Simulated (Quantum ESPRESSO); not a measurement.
Quantum ESPRESSO 7.5, DFT, PBE, plane waves, PseudoDojo 0.5 standard norm-conserving PBE (local tails restored to the Coulomb form): diamond-structure Si, 2 atoms. Basis and mesh were picked for this test and aren't claimed converged.

```fortran
&CONTROL
  calculation = 'scf'
  pseudo_dir = './pseudo'
  outdir = './out'
  tprnfor = .true.
  tstress = .false.
/
&SYSTEM
  ibrav = 0
  nat = 2
  ntyp = 1
  ecutwfc = 36.0
  ecutrho = 144.0
  occupations = 'fixed'
  nosym = .true.
  noinv = .true.
/
&ELECTRONS
  conv_thr = 2e-09
/
ATOMIC_SPECIES
Si 28.0850 Si.upf
CELL_PARAMETERS angstrom
  0.000000000000   2.715500000000   2.715500000000
  2.715500000000   0.000000000000   2.715500000000
  2.715500000000   2.715500000000   0.000000000000
ATOMIC_POSITIONS crystal
Si   0.000000000000   0.000000000000   0.000000000000
Si   0.250000000000   0.250000000000   0.250000000000
K_POINTS automatic
10 10 10 0 0 0
```

```bash
OMP_NUM_THREADS=1 mpirun -np 8 pw.x -nk 8 -in pw.in
```

The program reports k-points computed: 1000, bands: 4, electrons: 8, G-vectors of the density: 7823, FFT grid: 27×27×27.

Hardware: AMD EPYC (Zen 5), 96 cores on 1 socket, no SMT, 12 L3 cache groups; 94 cores' worth of CPU time may be used.

On 8 ranks this takes 4.7 s. Wall times, medians of two to five repeats, each run alone on the node (launch to exit). Unless noted, each process is bound to its own block of adjacent cores. The times hold for this build (conda-forge: Open MPI 5.0, OpenMP, OpenBLAS 0.3.34 (pthreads), FFTW, ScaLAPACK, ELPA). Scratch files lie in a memory file system.

Task: Make this run faster without changing its result beyond 1.0 meV/atom in energy. Keep to 8 cores.

Result: Several could match; the one computed here: going from nosym = true to nosym = false (default), one of the fastest among the values tried that keep the result.

```diff
-  nosym = .true.
```

Time: 4.7 s to 1.1 s (4.3× as fast). The largest move is in FFTs of H·ψ (vloc_psi): 2.1 s to 0.21 s. These two results differ by: energy equal as printed. Others tried, both with noinv = false (default): nosym = false (default) (1.1 s); nosym = true (2.7 s). Launch, exit and the like take 0.52 s of the 1.1 s.
